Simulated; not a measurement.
GaSe (P-6m2, No. 187) was calculated with PBEsol (plane waves, PAW).

Run with plane-wave cutoff 520 eV, 12×12×2 k mesh (along the axes of the cell as run), Fermi–Dirac smearing 0.01 eV, scalar-relativistic PAW data made under PBE.

Cell (relaxed at this level):

```cif
data_Ga4Se4
_chemical_formula_sum 'Ga4 Se4'
_space_group_name_H-M_alt 'P-6m2'
_space_group_IT_number 187
_space_group_name_Hall 'P -6 2'
_cell_length_a 3.74687
_cell_length_b 3.74687
_cell_length_c 16.34030
_cell_angle_alpha 90.000
_cell_angle_beta 90.000
_cell_angle_gamma 120.000
loop_
_atom_site_label
_atom_site_type_symbol
_atom_site_symmetry_multiplicity
_atom_site_Wyckoff_symbol
_atom_site_fract_x
_atom_site_fract_y
_atom_site_fract_z
_atom_site_occupancy
Ga1 Ga 2 g 0.00000 0.00000 0.07443 1
Ga2 Ga 2 i 0.66667 0.33333 0.42557 1
Se1 Se 2 i 0.66667 0.33333 0.14615 1
Se2 Se 2 h 0.33333 0.66667 0.35384 1
```

What does this level give for the band gap?


- band gap: 1.03 eV (on the SCF k mesh)

Note: the cell has widely spaced layers and the level no dispersion term, so their spacing and the moduli can rest on weak binding.

Spin–orbit coupling is not included.

The computed numbers hold no vibrational or temperature effects.
